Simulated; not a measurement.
We consider antifluorite K2S, described by r²SCAN+rVV10 (PAW).

Settings: plane-wave cutoff 560 eV, 8×8×8 k mesh, Fermi–Dirac smearing 0.01 eV, scalar-relativistic PAW data made under PBE.

Response to compression and expansion:

```
V (Å³/atom)  P (GPa)  direct gap at Γ (eV)  smallest gap on the k mesh (eV)
-----------  -------  --------------------  -------------------------------
31.207          1.51                 3.129                            2.843
31.871          0.95                 3.052                            2.791
32.535          0.45                 2.978                            2.740
33.199          0.00                 2.908                            2.690
33.863         -0.40                 2.840                            2.642
34.527         -0.76                 2.775                            2.595
35.191         -1.09                 2.713                            2.549
```

The fundamental gap (2.69 eV at the equilibrium volume, with added k points) lies elsewhere than Γ–Γ.

The program is a first-principles code.
